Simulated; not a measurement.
Base system: WC (space group P-6m2, No. 187; a = 2.898 Å, c = 2.828 Å).

The other end (x = 1) is WGe (space group P-6m2, No. 187; a hypothetical phase, not in the database extracts checked): 15.61 Å³/atom, gap zero; this end may not be an ambient phase.

All numbers come from PBEsol, without spin-orbit coupling.

For the base:

```
Quantity                        Result
-----------------------------  -------
Shortest interatomic distance  2.191 Å
```

It is then changed as follows: Ge replaces 75.0 % of the C, ordered in a cell of 8 atoms (starting symmetry P-6m2) and fully relaxed.

Tabulated Pauling electronegativity and covalent radius: C 2.55, 0.76 Å; Ge 2.01, 1.20 Å.

Starting cell:

```
CELL_PARAMETERS angstrom
      0.00000     0.00000    -3.15426
     -3.23317    -5.60002     0.00000
     -3.23317     5.60002     0.00000
ATOMIC_POSITIONS crystal
  W  0.00000 0.00000 0.00000
  W  0.00000 0.00000 0.50000
  W  0.00000 0.50000 0.50000
  W  0.00000 0.50000 0.00000
  Ge 0.50000 0.66667 0.83333
  C  0.50000 0.66667 0.33333
  Ge 0.50000 0.16667 0.33333
  Ge 0.50000 0.16667 0.83333
```

Q: Predict the new mixing energy.

A: The mixing energy amounts to +0.20 eV/atom (to 0.01 eV only: unlike meshes or grids) (against an end that may be hypothetical).

Q: What does the calculation give for the shortest interatomic distance after the change?

A: The shortest interatomic distance grows by 0.046 Å to 2.237 Å.

Q: How does this affect the deviation of the volume from the linear?

A: The deviation of the volume from the linear (Vegard-type) interpolation is +3.0 %.

These are small ordered cells, not random alloys; other orderings at the same x differ. Whether these cells are dynamically stable was not tested. The final runs are not spin-polarised.
